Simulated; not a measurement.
The starting structures come from a database of crystals and need not be the phases stable at ambient conditions.

 Where the default PAW files enter, the runs use the earlier of the program's two default sets.

# Evanescent states of SnS2 (P6_3mc, not sure to be the ambient phase, 6 atoms a cell, 22.6 Å³ an atom) along the normal of (111)

All values below come from PBEsol (plane waves, PAW).

No gap correction and no spin-orbit coupling.

Energies count from the valence-band top; κ is the least over a 6×4 mesh across the current.

| E (eV) | κ (1/Å) | where |
|---|---|---|
| 0.04 | 0.114 | off Γ |
| 0.10 | 0.128 | off Γ |
| 0.17 | 0.137 | off Γ |
| 0.24 | 0.145 | off Γ |
| 0.32 | 0.152 | off Γ |
| 0.39 | 0.154 | Γ |
| 0.46 | 0.154 | Γ |
| 0.53 | 0.146 | off Γ |
| 0.59 | 0.136 | off Γ |
| 0.67 | 0.125 | off Γ |
| 0.73 | 0.111 | off Γ |
| 0.81 | 0.095 | off Γ |
| 0.88 | 0.073 | off Γ |
| 0.94 | 0.039 | off Γ |

**Question.** How thick must the barrier be to attenuate the transmission by 10^4 when the electrodes' Fermi level lies at 0.73 eV, and what attenuation does that film give at 0.32 eV?

**Answer.** d = 4 ln 10 / (2 × 0.111) = 41.5 Å. At 0.32 eV it gives 4 × 0.152/0.111 = 5.5 decades.
